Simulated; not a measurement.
Start from LiF in the rock salt structure (space group Fm-3m, No. 225; a = 4.008 Å). Axes: x, y, z lie along the cube axes.

Computed with Kohn–Sham DFT with the PBEsol functional, run with PAW and 420 eV plane waves, spin-orbit coupling left out.

Strains are applied to the cell and any free atomic positions relax; under biaxial strain the out-of-plane vector relaxes too.

One change was made to it. Results:

| quantity | base | after |
|---|---|---|
| pressure (mean of the normal stresses, compression positive) | -0.01 GPa | -0.87 GPa |
| band gap | 9.05 eV | 8.92 eV |
| shortest interatomic distance | 2.004 Å | 1.990 Å |
| gap character | direct at Γ | direct at Γ |

Question: What was done to the base?
A. biaxial strain +0.50 %, plane normal [001], relaxed out of plane
B. biaxial strain −1.50 %, plane normal [001], relaxed out of plane
C. biaxial strain +1.00 %, plane normal [001], relaxed out of plane
D. biaxial strain +2.50 %, plane normal [001], relaxed out of plane
E. biaxial strain −3.00 %, plane normal [001], relaxed out of plane

Answer: C, biaxial strain +1.00 %, plane normal [001], relaxed out of plane. For comparison, the band gap in the other runs: biaxial strain −1.50 %, plane normal [001], relaxed out of plane gives 9.18 eV; biaxial strain −3.00 %, plane normal [001], relaxed out of plane gives 9.31 eV; biaxial strain +0.50 %, plane normal [001], relaxed out of plane gives 8.99 eV; biaxial strain +2.50 %, plane normal [001], relaxed out of plane gives 8.73 eV.

Stability against distortions was not tested. Labels are those of the standard path for the cell's own space group.
